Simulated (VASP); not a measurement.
## KF: band gap against strain

KF (rock salt, Fm-3m, 19.909 Å³/atom and stress up to 0.02 GPa in the relaxed cell, cube axes along x, y and z) under an equal strain ε along x and y, with z held. PBE in VASP (plane waves, PAW), 600 eV, 10×10×10 Γ-centred mesh, Gaussian smearing 0.05 eV; ions are relaxed, or left where forces stay under 0.02 eV/Å, within the symmetry of each cell. Gaps are the smallest on the run's k-mesh, which can miss an edge that lies off it, without spin-orbit coupling; in all rows the valence edge lies at Γ and the conduction edge at Γ.

Here s stands for strain and Eg for gap.

| strain (%) | gap (eV) |
|---|---|
| -3.00 | ? |
| -1.50 | 6.093 |
| -1.00 | 6.045 |
| -0.50 | 5.997 |
| 0.00 | 5.948 |

Q: Using a straight line, estimate the missing Eg at s = -3.00 from the other rows, showing the fit.

A: Means: s -0.75000, Eg 6.0207. About the means, the sum of products is -0.12075 and the sum of squares of s is 1.2500; the slope is their ratio. Least squares gives Eg = 5.9483 - 0.09660·s. Residuals (row less fit): -0.0002, 0.0001, 0.0004, -0.0003; standard error 0.0004 (degrees of freedom: 2). Over these rows the gap moves by -9.66 ± 0.03 eV per unit strain. At the withheld row, Eg = 5.9483 - 0.09660 × (-3.0) = 6.2381 eV. The calculation gives 6.242 eV, 0.0039 eV above the prediction (1.3 % of the range of Eg in the table). The row lies outside the fitted rows, so this is an extrapolation. The scatter of the fitted rows lies at the last printed digit.

A polynomial of degree 2 through the 6 other runs of the series gives 6.242 there, so most of the miss is curvature that the fit leaves out. Rows are the converged runs of the series near zero and its far end, less any whose ions stayed unrelaxed beside relaxed ones; series whose fitted rows scatter by over a few per cent of the range, as at a crossing or softening among them, aren't shown in this form. Most that stay on the fit to the last digits aren't either.
